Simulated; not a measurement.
The (111) surface of antifluorite Mg2Si in its 1x1 cell (cut with top plane Si, bottom plane Si), relaxed from an ideal cut (the real face may reconstruct), outermost plane spacing 0.92 Å in the ideal cut (one of several cuts of this face), with 1 Si a cell over the bulk's ratio

Level of theory: PBE (plane waves to 420 eV, PAW).

Model: 10-atom slab, Mg6Si4, 11.0 Å thick at the start, 7x7x1 mesh, Fermi-Dirac 0.025 eV, dipole correction, all atoms relaxed; held to the start's symmetry, so lower structures may exist; no spin (no spin-polarised run to compare, though such a face may carry moments), no spin-orbit, no U. The slab is metallic: its bands overlap on the mesh.

- work function of the top face: 5.29 eV
- ionisation potential (bulk valence edge below the top vacuum level): 4.96 eV
- energy released by relaxation: 0.085 eV
- cost: very roughly 2.4 core-minutes
